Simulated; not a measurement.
A structure of (PbTe)6/(SnTe)6 rock salt (001) superlattice on SnTe -3.0% off equilibrium:

```
CELL_PARAMETERS angstrom
      4.39658     0.00000     0.00000
      0.00000     4.39658     0.00000
      0.00000     0.00000    40.03266
ATOMIC_POSITIONS crystal
  Pb 0.00000 0.00000 0.00000
  Te 0.50000 0.50000 0.00000
  Pb 0.50000 0.50000 0.08493
  Te 0.00000 0.00000 0.08493
  Pb 0.00000 0.00000 0.16985
  Te 0.50000 0.50000 0.16985
  Pb 0.50000 0.50000 0.25478
  Te 0.00000 0.00000 0.25478
  Pb 0.00000 0.00000 0.33970
  Te 0.50000 0.50000 0.33970
  Pb 0.50000 0.50000 0.42463
  Te 0.00000 0.00000 0.42463
  Sn 0.00000 0.00000 0.50796
  Te 0.50000 0.50000 0.50796
  Sn 0.50000 0.50000 0.58970
  Te 0.00000 0.00000 0.58970
  Sn 0.00000 0.00000 0.67144
  Te 0.50000 0.50000 0.67144
  Sn 0.50000 0.50000 0.75319
  Te 0.00000 0.00000 0.75319
  Sn 0.00000 0.00000 0.83493
  Te 0.50000 0.50000 0.83493
  Sn 0.50000 0.50000 0.91667
  Te 0.00000 0.00000 0.91667
```

All values below come from PBE (plane waves to 420 eV, PAW). Scalar-relativistic, without spin–orbit coupling. Its k-point mesh 7×7×1, Fermi–Dirac width 0.01 eV.

Question: What forces act on the atoms (eV/Å, in the order given), and what is the pressure?

Answer: 
| atom | Fx | Fy | Fz |
|---|---|---|---|
| Pb1 | 0.000 | 0.000 | 0.069 |
| Te2 | 0.000 | 0.000 | -0.069 |
| Pb3 | 0.000 | 0.000 | 0.019 |
| Te4 | 0.000 | 0.000 | 0.011 |
| Pb5 | 0.000 | 0.000 | 0.001 |
| Te6 | 0.000 | 0.000 | -0.003 |
| Pb7 | 0.000 | 0.000 | -0.001 |
| Te8 | 0.000 | 0.000 | 0.003 |
| Pb9 | 0.000 | 0.000 | -0.019 |
| Te10 | 0.000 | 0.000 | -0.011 |
| Pb11 | 0.000 | 0.000 | -0.069 |
| Te12 | 0.000 | 0.000 | 0.069 |
| Sn13 | 0.000 | 0.000 | -0.052 |
| Te14 | 0.000 | 0.000 | 0.069 |
| Sn15 | 0.000 | 0.000 | -0.012 |
| Te16 | 0.000 | 0.000 | -0.025 |
| Sn17 | 0.000 | 0.000 | 0.004 |
| Te18 | 0.000 | 0.000 | 0.002 |
| Sn19 | 0.000 | 0.000 | -0.004 |
| Te20 | 0.000 | 0.000 | -0.002 |
| Sn21 | 0.000 | 0.000 | 0.012 |
| Te22 | 0.000 | 0.000 | 0.025 |
| Sn23 | 0.000 | 0.000 | 0.052 |
| Te24 | 0.000 | 0.000 | -0.069 |

Pressure: 3.39 GPa.
